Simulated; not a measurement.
## Step by step: reaction energy

Consider the reaction energy. Reaction: Si (diamond) + 4 CuCl (zinc blende) → 4 Cu (fcc) + SiCl4 (gas). A negative value means that the right-hand side lies lower.

CuCl (zinc blende, F-43m), 2 atoms in the cell; spin state with PBE: run without spin. Conventional cell: a = b = c = 5.424 Å, α = β = γ = 90.00°.

Method: PAW, neutral cells at 0 K with nuclei at rest, on structures from PBE. The program runs with its default PAW set. Other levels take these structures, unless marked own geometry. The lattices are those relaxed with PBE, so at other levels the solids can be strained, which adds to the spread. A dispersion term (D3(BJ), or D4 for r2SCAN) was computed beside these levels and is taken off wherever the name lacks it. The d electrons get no Hubbard U.

Total energies of the cells in eV, at zero smearing width. They compare only within one column; the weights balance every element.

```csv
cell,atoms,weight,r2SCAN,r2SCAN (own geometry)
Cu (fcc),1,+8,-6631.22729,-6631.23829
Si (diamond),2,−1,-1278.13039,-1278.13281
CuCl (zinc blende),2,−8,-7715.85431,-7715.86342
SiCl4 (gas),5,+2,-4980.18938,-4980.19949
```

r2SCAN: 8 × (-6631.22729) − (-1278.13039) − 8 × (-7715.85431) + 2 × (-4980.18938) = -5.232 eV; dividing by 2 gives -2.62 eV.

r2SCAN (own geometry): 8 × (-6631.23829) − (-1278.13281) − 8 × (-7715.86342) + 2 × (-4980.19949) = -5.265 eV; dividing by 2 gives -2.63 eV.

What follows from the r2SCAN value: Per mole of the reaction as written, -2.616 eV × 96.485 = -252.4 kJ.
